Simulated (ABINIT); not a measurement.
# A self-consistent single point of KCl (I4mm, 2 atoms in the cell) with ABINIT

Method of the run: PBE, norm-conserving pseudopotentials (PseudoDojo nc-sr-05 PBE standard) (plane waves; ABINIT 10.0.3).

Input:

```
# KCl, PseudoDojo nc-sr-05 PBE standard
pp_dirpath "./"
pseudos "K.upf, Cl.upf"
acell 3*1.0 Angstrom
rprim
         0.0000000000    3.1355650000    3.1355650000
         3.1355650000   -0.0000000000    3.1355650000
         3.1355650000    3.1355650000    0.0000000000
natom 2
ntypat 2
znucl 19 17
typat 1 2
xcart
         5.9253590960    5.9253590960    0.0944857761
         5.9253590960    5.9253590960    5.9253590960
ecut 74 Ry
ixc 11
occopt 3
tsmear 0.02 eV
nband 13
kptopt 1
ngkpt 3 3 3
nshiftk 1
shiftk 0 0 0
nstep 50
tolvrs 1.0e-11
prtwf 0
prtden 0
prtvol 1
enunit 2
```

Output, abridged:

```
 Symmetries : space group I4 m m (#107); Bravais tI (body-center tetrag.)

 -outvars: echo values of preprocessed input variables --------
            acell      1.8897261329E+00  1.8897261329E+00  1.8897261329E+00 Bohr
             ecut      3.70000000E+01 Hartree
           enunit           2
              ixc          11
         kptrlatt        3    0    0      0    3    0      0    0    3
          kptrlen      2.51391697E+01
            natom           2
            nband          13
            ngfft          48      48      48
             nkpt           6
            nstep          50
             nsym           8
           ntypat           2
           occopt           3
            rprim      0.0000000000E+00  3.1355650000E+00  3.1355650000E+00
                       3.1355650000E+00 -0.0000000000E+00  3.1355650000E+00
                       3.1355650000E+00  3.1355650000E+00  0.0000000000E+00
          spgroup         107
           tolvrs      1.00000000E-11
           tsmear      7.34986508E-04 Hartree
            typat      1  2
             xred      7.9729999614E-03  7.9729999614E-03  9.9202699567E-01
                       4.9999999782E-01  4.9999999782E-01  4.9999999782E-01
            znucl       19.00000   17.00000

== DATASET  1 ==================================================================

 Exchange-correlation functional for the present dataset will be:
  GGA: Perdew-Burke-Ernzerhof functional - ixc=11
 Citation for XC functional:
  J.P.Perdew, K.Burke, M.Ernzerhof, PRL 77, 3865 (1996)

 Real(R)+Recip(G) space primitive vectors, cartesian coordinates (Bohr,Bohr^-1):
 R(1)=  0.0000000  5.9253591  5.9253591  G(1)= -0.0843831  0.0843831  0.0843831
 R(2)=  5.9253591  0.0000000  5.9253591  G(2)=  0.0843831 -0.0843831  0.0843831
 R(3)=  5.9253591  5.9253591  0.0000000  G(3)=  0.0843831  0.0843831 -0.0843831
 Unit cell volume ucvol=  4.1607730E+02 bohr^3
 Angles (23,13,12)=  6.00000000E+01  6.00000000E+01  6.00000000E+01 degrees

 getcut: wavevector=  0.0000  0.0000  0.0000  ngfft=  48  48  48
         ecut(hartree)=     37.000   => boxcut(ratio)=   2.09192

12 -101130 2 -1 2222                          pspcod,pspxc,lmax,lloc,mmax
     nproj     2     2     2

12 -101130 2 -1 1028                          pspcod,pspxc,lmax,lloc,mmax
     nproj     2     2     2

   2.80825526E+02                                ecore*ucvol(ha*bohr**3)

_setup2: Arith. and geom. avg. npw (full set) are    4463.889    4463.887

--- !BeginCycle
solver: {iscf: 7, nstep: 50, nline: 4, wfoptalg: 0, }
tolerances: {tolvrs: 1.00E-11, }
...

     iter   Etot(hartree)      deltaE(h)  residm     vres2
 ETOT  1  -46.569254454255    -4.657E+01 2.776E-02 1.946E+02
 ETOT  2  -46.596219861391    -2.697E-02 4.735E-03 1.754E+01
 ETOT  3  -46.598075036975    -1.855E-03 3.563E-03 1.338E+00
 ETOT  4  -46.598115523297    -4.049E-05 2.517E-03 7.946E-02
 ETOT  5  -46.598116649840    -1.127E-06 2.738E-03 1.212E-03
 ETOT  6  -46.598116680180    -3.034E-08 1.876E-03 2.174E-05
 ETOT  7  -46.598116683176    -2.996E-09 1.727E-03 1.751E-06
 ETOT  8  -46.598116683431    -2.550E-10 8.659E-04 4.156E-08
 ETOT  9  -46.598116683433    -2.572E-12 6.514E-04 3.336E-09
 ETOT 10  -46.598116683434    -1.030E-12 2.930E-04 1.719E-10
 ETOT 11  -46.598116683434    -1.492E-13 2.046E-04 1.610E-11
 ETOT 12  -46.598116683434     6.182E-13 9.089E-05 3.668E-13

 At SCF step   12       vres2   =  3.67E-13 < tolvrs=  1.00E-11 =>converged.

 Cartesian components of stress tensor (hartree/bohr^3)
  sigma(1 1)= -3.29325349E-05  sigma(3 2)=  0.00000000E+00
  sigma(2 2)= -3.29325349E-05  sigma(3 1)=  0.00000000E+00
  sigma(3 3)= -3.52547733E-05  sigma(2 1)=  0.00000000E+00

 ----iterations are completed or convergence reached----

 reduced coordinates (array xred) for    2 atoms
       0.007972999961      0.007972999961      0.992026995674
       0.499999997818      0.499999997818      0.499999997818
 cartesian forces (eV/Angstrom) at end:
    1      0.00000000000000     0.00000000000000    -0.06953151809273
    2     -0.00000000000000    -0.00000000000000     0.06953151809273
 frms,max,avg= 4.0144041E-02 6.9531518E-02   0.000E+00  0.000E+00  1.333E-07 e/A
 length scales=  1.889726132886  1.889726132886  1.889726132886 bohr
              =  1.000000000000  1.000000000000  1.000000000000 angstroms
 Fermi (or HOMO) energy (hartree) =   0.05278   Average Vxc (hartree)=  -0.28224
 Eigenvalues (hartree) for nkpt=   6  k points:
 kpt#   1, nband= 13, wtk=  0.03704, kpt=  0.0000  0.0000  0.0000 (reduced coord)
  -1.00486   -0.45196   -0.39704   -0.39704   -0.39703   -0.00623   -0.00623   -0.00623
   0.18577    0.30141    0.30144    0.30144    0.33312
      occupation numbers for kpt#   1
   2.00000    2.00000    2.00000    2.00000    2.00000    2.00000    2.00000    2.00000
   0.00000    0.00000    0.00000    0.00000    0.00000
 prteigrs : prtvol=0 or 1, do not print more k-points.

 Fermi (or HOMO) energy (eV) =   1.43629   Average Vxc (eV)=  -7.68004
 Eigenvalues (   eV  ) for nkpt=   6  k points:
 kpt#   1, nband= 13, wtk=  0.03704, kpt=  0.0000  0.0000  0.0000 (reduced coord)
 -27.34356  -12.29834  -10.80405  -10.80405  -10.80376   -0.16952   -0.16952   -0.16941
   5.05495    8.20177    8.20271    8.20271    9.06461
 prteigrs : prtvol=0 or 1, do not print more k-points.

--- !EnergyTerms
comment             : Components of total free energy in Hartree
kinetic             :  1.59248710578559E+01
hartree             :  9.88576427337256E+00
xc                  : -1.09401049623055E+01
Ewald energy        : -3.09378403047505E+01
psp_core            :  6.74935938222878E-01
local_psp           : -3.76445435280578E+01
non_local_psp       :  6.43880084222871E+00
internal            : -4.65981166834338E+01
'-kT*entropy'       :  5.01757169413105E-16
total_energy        : -4.65981166834338E+01
total_energy_eV     : -1.26799924022599E+03
band_energy         : -5.43237851765323E+00
...

-Cartesian components of stress tensor (GPa)         [Pressure=  9.9168E-01 GPa]
- sigma(1 1)= -9.68908465E-01  sigma(3 2)=  0.00000000E+00
- sigma(2 2)= -9.68908465E-01  sigma(3 1)=  0.00000000E+00
- sigma(3 3)= -1.03723107E+00  sigma(2 1)=  0.00000000E+00

 Calculation completed.
```

The run converged in 12 iterations.

The starting cell has typed, rounded lattice constants, without a prior relaxation at this level. Its lattice was rescaled by up to half a per cent. One atom was moved a little off its site on purpose.
